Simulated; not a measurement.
**Response to strain and stress in MgS**

The parent structure is MgS in the rock salt structure (space group Fm-3m, No. 225).

```
CELL_PARAMETERS angstrom
      0.00000     2.61485     2.61485
      2.61485     0.00000     2.61485
      2.61485     2.61485     0.00000
ATOMIC_POSITIONS crystal
  S  0.00000 0.00000 0.00000
  Mg 0.50000 0.50000 0.50000
```

Cartesian axes are those of the cell as printed.

Strains are applied to the cell and any free atomic positions relax; under stress the whole cell relaxes.

The values are results of PBE/PAW, no spin-orbit coupling, not measurements.

Candidates:
(a) uniaxial stress, 3 GPa tension along z
(b) isotropic strain −0.35 %
(c) uniaxial strain ε_xx = −0.79 %

For the base:

The band gap is 2.76 eV.

Order them by band gap, highest first.

(b) isotropic strain −0.35 % (2.78 eV), (c) uniaxial strain ε_xx = −0.79 % (2.74 eV), (a) uniaxial stress, 3 GPa tension along z (2.58 eV)

Beyond what the load breaks, stability against distortions was not tested.
